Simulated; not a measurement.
This concerns the energy change from cell B to cell A (net 1 Co added, other atoms rearranged, in a slab cell with one atom a plane). Reaction: cell B + Co (hcp) → cell A. A negative value means that the right-hand side lies lower.

Cell A: a stack of composition Co3Ir2Pt6 built on Pt (fcc, Fm-3m) (111), with 6 atoms on that crystal's sites, 11 atoms, hexagonal cell of 2.81 Å (6.8 Å²), symmetry P3m1 within 0.02 Å, 21.5 Å thick under 16 Å of vacuum, in-plane vectors held at the crystal's, which may strain the added film; planes from bottom to top: Pt × 6 | Co × 3 | Ir × 2, its two faces unlike (dipole correction applied); spin state with PBE: parallel moments, net moment 5.7 μB a cell, k-point mesh 19×19×1.
```xyz
11
Lattice="2.8085 0.0000 0.0000 1.4043 2.4322 0.0000 0.0000 0.0000 37.8962" Properties=species:S:1:pos:R:3 pbc="T T T"
Pt     0.0000     0.0000     8.1089
Pt     1.4043     0.8107    10.4174
Pt     2.8085     1.6215    12.6961
Pt     0.0000     0.0000    14.9818
Pt     1.4043     0.8107    17.2860
Pt     2.8085     1.6215    19.6259
Co     0.0000     0.0000    21.6961
Co     1.4043     0.8107    23.5402
Co     2.8085     1.6215    25.4112
Ir     0.0000     0.0000    27.4467
Ir     1.4043     0.8107    29.6048
```

Cell B: a stack of composition Co2Ir2Pt6 built on Pt (fcc, Fm-3m) (111), with 6 atoms on that crystal's sites, 10 atoms, hexagonal cell of 2.81 Å (6.8 Å²), symmetry P3m1 within 0.02 Å, 19.6 Å thick under 16 Å of vacuum, in-plane vectors held at the crystal's, which may strain the added film; planes from bottom to top: Pt × 6 | Co × 2 | Ir × 2, its two faces unlike (dipole correction applied); spin state with PBE: parallel moments, net moment 3.9 μB a cell, k-point mesh 19×19×1.
```
CELL_PARAMETERS angstrom
      2.80850     0.00000     0.00000
      1.40425     2.43224     0.00000
      0.00000     0.00000    35.92267
ATOMIC_POSITIONS crystal
  Pt 0.00000 0.00000 0.22460
  Pt 0.33333 0.33333 0.28887
  Pt 0.66667 0.66667 0.35230
  Pt 0.00000 0.00000 0.41593
  Pt 0.33333 0.33333 0.48007
  Pt 0.66667 0.66667 0.54522
  Co 0.00000 0.00000 0.60286
  Co 0.33333 0.33333 0.65433
  Ir 0.66667 0.66667 0.71134
  Ir 0.00000 0.00000 0.77138
```

Reference: Co (hcp, P6₃/mmc), 2 atoms in the cell; spin state with PBE: parallel moments, net moment 3.2 μB a cell, k-point mesh 30×30×16 on the run's own vectors. Conventional cell: a = b = 2.4934 Å, c = 4.0370 Å, α = β = 90.00°, γ = 120.00°.

Plane-wave PAW calculations with the program, its PAW set soft_1, cutoff 420 eV. The structures are at rest with PBE, within the held lattices. Neutral cells; Fermi-Dirac smearing of at most 0.10 eV in the solids, energies taken to zero width. A dispersion term (D3(BJ), or D4 for r2SCAN) was computed beside these levels and is taken off wherever the name lacks it. Space groups of crystals are read within 0.01 Å. No zero-point or thermal terms. No structure search was made; lower ones may exist. Spin-orbit coupling is left out. Spin states are those reached from the starting moments, not proven ground states. Values are for these cell sizes. Cell A has symmetry P3m1 within 0.02 Å and got no random move, so less symmetric positions, which may lie lower, weren't tried. Cell B has symmetry P3m1 within 0.02 Å and got no random move, so less symmetric positions, which may lie lower, weren't tried.

Give the value at the level PBE.

0.32 eV, for cell B + Co (hcp) → cell A.
